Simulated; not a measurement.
Antifluorite K₂S

These are r²SCAN (PAW) values and carry that method's errors.

Settings: plane-wave cutoff 600 eV, 10×10×10 k mesh, finite displacements, scalar-relativistic PAW data made under PBE.

Cell: relaxed at this level.

```yaml
electronic dielectric constant ε∞: 2.91
dielectric constant ε0 (ions relaxed): 5.69
```
